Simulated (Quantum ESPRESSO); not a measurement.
# Input and output of a self-consistent single point for TaNiGe (Pnma, 12 atoms in the cell) (Quantum ESPRESSO)

Level of theory: LDA (PZ), PSlibrary ultrasoft (LDA) pseudopotentials (plane waves; Quantum ESPRESSO).

The input file:

```fortran
&CONTROL
  calculation = 'scf'
  prefix = 'TaNiGe'
  outdir = './tmp/'
  pseudo_dir = './'
  tprnfor = .true.
  tstress = .true.
/
&SYSTEM
  ibrav = 0
  nat = 12
  ntyp = 3
  ecutwfc = 50
  ecutrho = 300
  occupations = 'smearing'
  smearing = 'gauss'
  degauss = 0.0147
/
&ELECTRONS
  conv_thr = 1.0e-11
/
ATOMIC_SPECIES
Ta   180.9479  Ta.pz-spn-rrkjus_psl.1.0.0.UPF
Ni    58.6934  Ni.pz-n-rrkjus_psl.1.0.0.UPF
Ge    72.6300  Ge.pz-n-rrkjus_psl.1.0.0.UPF
CELL_PARAMETERS {angstrom}
   6.26086000     0.00000000     0.00000000
   0.00000000     3.75180000     0.00000000
   0.00000000     0.00000000     7.15152000
ATOMIC_POSITIONS {angstrom}
Ta    3.22083682    0.93795000    2.31094217
Ta    3.04002318    2.81385000    4.84057783
Ta    6.17045318    2.81385000    5.88670217
Ta    0.09040682    0.93795000    1.26481783
Ni    5.23633287    2.81385000    3.04611843
Ni    1.02452713    0.93795000    4.10540157
Ni    4.15495713    0.93795000    6.62187843
Ni    2.10590287    2.81385000    0.52964157
Ge    4.47357230    2.81385000    0.80797873
Ge    1.78728770    0.93795000    6.34354127
Ge    4.91771770    0.93795000    4.38373873
Ge    1.34314230    2.81385000    2.76778127
K_POINTS {automatic}
4 6 3  1 1 1
```

Output (repeated stretches shortened):

```
     file Ta.pz-spn-rrkjus_psl.1.0.0.UPF: wavefunction(s)  5D renormalized
     file Ni.pz-n-rrkjus_psl.1.0.0.UPF: wavefunction(s)  3D renormalized
     Message from routine setup:
     using ibrav=0 with symmetry is DISCOURAGED, use correct ibrav instead
     G-vector sticks info
     --------------------
     sticks:   dense  smooth     PW     G-vecs:    dense   smooth      PW
     Sum        1999    1327    385                99473    54199    8309

     bravais-lattice index     =            0
     lattice parameter (alat)  =      11.8313  a.u.
     unit-cell volume          =    1133.6230 (a.u.)^3
     number of atoms/cell      =           12
     number of atomic types    =            3
     number of electrons       =       108.00
     number of Kohn-Sham states=           65
     kinetic-energy cutoff     =      50.0000  Ry
     charge density cutoff     =     300.0000  Ry
     scf convergence threshold =      1.0E-11
     mixing beta               =       0.7000
     number of iterations used =            8  plain     mixing
     Exchange-correlation= LDA
                           (   1   1   0   0   0   0   0)

     crystal axes: (cart. coord. in units of alat)
               a(1) = (   1.000000   0.000000   0.000000 )
               a(2) = (   0.000000   0.599247   0.000000 )
               a(3) = (   0.000000   0.000000   1.142258 )

     reciprocal axes: (cart. coord. in units 2 pi/alat)
               b(1) = (  1.000000  0.000000  0.000000 )
               b(2) = (  0.000000  1.668762  0.000000 )
               b(3) = (  0.000000  0.000000  0.875459 )

     ./Ta.pz-spn-rrkjus_psl.1.0.0.UPF
     Pseudo is Ultrasoft + core correction, Zval = 13.0
     Using radial grid of 1273 points,  6 beta functions with:
     Q(r) pseudized with 0 coefficients

     ./Ni.pz-n-rrkjus_psl.1.0.0.UPF
     Pseudo is Ultrasoft + core correction, Zval = 10.0
   [... lines left out ...]
                       cart. coord. in units 2pi/alat
        k(    1) = (   0.1250000   0.1390635   0.1459098), wk =   0.2222222
        k(    2) = (   0.1250000   0.1390635  -0.4377293), wk =   0.1111111
        k(    3) = (   0.1250000   0.4171904   0.1459098), wk =   0.2222222
        k(    4) = (   0.1250000   0.4171904  -0.4377293), wk =   0.1111111
        k(    5) = (   0.1250000   0.6953174   0.1459098), wk =   0.2222222
        k(    6) = (   0.1250000   0.6953174  -0.4377293), wk =   0.1111111
        k(    7) = (   0.3750000   0.1390635   0.1459098), wk =   0.2222222
        k(    8) = (   0.3750000   0.1390635  -0.4377293), wk =   0.1111111
        k(    9) = (   0.3750000   0.4171904   0.1459098), wk =   0.2222222
        k(   10) = (   0.3750000   0.4171904  -0.4377293), wk =   0.1111111
        k(   11) = (   0.3750000   0.6953174   0.1459098), wk =   0.2222222
        k(   12) = (   0.3750000   0.6953174  -0.4377293), wk =   0.1111111

     Dense  grid:    99473 G-vectors     FFT dimensions: (  72,  40,  80)

     Smooth grid:    54199 G-vectors     FFT dimensions: (  54,  32,  64)

     Initial potential from superposition of free atoms

     starting charge     107.9940, renormalised to     108.0000
     Self-consistent Calculation

     iteration #  1     ecut=    50.00 Ry     beta= 0.70
     Davidson diagonalization with overlap
     ethr =  1.00E-02,  avg # of iterations =  2.0

     total energy              =   -1007.78073961 Ry
     estimated scf accuracy    <       2.97944588 Ry

     iteration #  2     ecut=    50.00 Ry     beta= 0.70
     Davidson diagonalization with overlap
     ethr =  2.76E-03,  avg # of iterations =  9.2

     total energy              =    -997.41861925 Ry
     estimated scf accuracy    <     194.78331955 Ry

     iteration #  3     ecut=    50.00 Ry     beta= 0.70
     Davidson diagonalization with overlap
     ethr =  2.76E-03,  avg # of iterations =  6.3

     total energy              =   -1009.95793667 Ry
     estimated scf accuracy    <       0.39041205 Ry

   [... 10 blocks of this kind left out ...]

     iteration # 14     ecut=    50.00 Ry     beta= 0.70
     Davidson diagonalization with overlap
     ethr =  3.07E-12,  avg # of iterations =  1.9

     total energy              =   -1009.96645246 Ry
     estimated scf accuracy    <          1.0E-09 Ry

     iteration # 15     ecut=    50.00 Ry     beta= 0.70
     Davidson diagonalization with overlap
     ethr =  9.45E-13,  avg # of iterations =  2.8
     End of self-consistent calculation

          k = 0.1250 0.1391 0.1459 (  6764 PWs)   bands (ev):

   -52.9199 -52.9140 -52.9058 -52.9000 -19.4697 -19.4578 -19.4543 -19.4445
   -19.4384 -19.4175 -19.3617 -19.3433 -19.2811 -19.2635 -19.2541 -19.2367
     3.2095   4.8319   5.5113   5.7302   8.7447   9.1385   9.5739  10.4091
    10.7232  11.0645  11.2370  11.4027  11.5257  11.5903  11.9477  12.0215
    12.3040  12.4566  12.5078  12.6001  12.6932  12.8538  12.9012  13.1273
    13.1586  13.2872  13.3858  13.4646  13.5791  13.6824  13.8957  14.0265
    14.3070  14.4060  14.5299  14.6072  15.3140  15.3825  15.8055  16.0038
    16.2379  16.5053  16.6586  16.9879  17.2859  17.5230  17.8826  17.9566
    18.1648

          k = 0.1250 0.1391-0.4377 (  6776 PWs)   bands (ev):

   -52.9175 -52.9175 -52.9023 -52.9023 -19.4604 -19.4604 -19.4485 -19.4485
   -19.4336 -19.4336 -19.3515 -19.3515 -19.2695 -19.2695 -19.2478 -19.2478
     3.8415   3.8415   5.7190   5.7190   9.1611   9.1611  10.0257  10.0257
    10.7477  10.7477  11.2295  11.2295  11.5701  11.5701  11.9887  11.9887
    12.4462  12.4462  12.6096  12.6096  12.6782  12.6782  13.0283  13.0283
    13.1967  13.1967  13.3323  13.3323  13.6669  13.6669  14.0081  14.0081
    14.3578  14.3578  14.7220  14.7220  15.0472  15.0472  15.7361  15.7361
    16.4780  16.4780  16.8405  16.8405  17.2257  17.2257  18.2612  18.2612
    18.9077

   [... 10 blocks of this kind left out ...]

     the Fermi energy is    15.3358 ev

!    total energy              =   -1009.96645246 Ry
     estimated scf accuracy    <          6.5E-12 Ry
     smearing contrib. (-TS)   =      -0.00962192 Ry
     internal energy E=F+TS    =   -1009.95683053 Ry

     The total energy is F=E-TS. E is the sum of the following terms:
     one-electron contribution =    -146.62189546 Ry
     hartree contribution      =     167.18430175 Ry
     xc contribution           =    -353.64579310 Ry
     ewald contribution        =    -676.87344372 Ry

     convergence has been achieved in  15 iterations

     Forces acting on atoms (cartesian axes, Ry/au):

     atom    1 type  1   force =     0.00048407   -0.00000000    0.00111051
     atom    2 type  1   force =    -0.00048407   -0.00000000   -0.00111051
     atom    3 type  1   force =    -0.00048407    0.00000000    0.00111051
     atom    4 type  1   force =     0.00048407    0.00000000   -0.00111051
     atom    5 type  2   force =    -0.00307877   -0.00000000   -0.00105615
     atom    6 type  2   force =     0.00307877    0.00000000    0.00105615
     atom    7 type  2   force =     0.00307877    0.00000000   -0.00105615
     atom    8 type  2   force =    -0.00307877    0.00000000    0.00105615
     atom    9 type  3   force =     0.00310114    0.00000000    0.00152026
     atom   10 type  3   force =    -0.00310114    0.00000000   -0.00152026
     atom   11 type  3   force =    -0.00310114    0.00000000    0.00152026
     atom   12 type  3   force =     0.00310114   -0.00000000   -0.00152026

     Total force =     0.009796     Total SCF correction =     0.000002

          total   stress  (Ry/bohr**3)                   (kbar)     P=      -73.70
  -0.00051945   0.00000000   0.00000000          -76.41        0.00        0.00
   0.00000000  -0.00049656   0.00000000            0.00      -73.05        0.00
   0.00000000   0.00000000  -0.00048698            0.00        0.00      -71.64

   JOB DONE.
```

The run converged in 15 iterations.

The starting cell comes from a database of computed structures (which also holds hypothetical and non-ambient phases and stackings), without a prior relaxation at this level. Spin polarisation is off. With a pressure of about -7 GPa the cell is away from its equilibrium volume at this level.

Cost on one core of a shared machine: roughly 2 min.
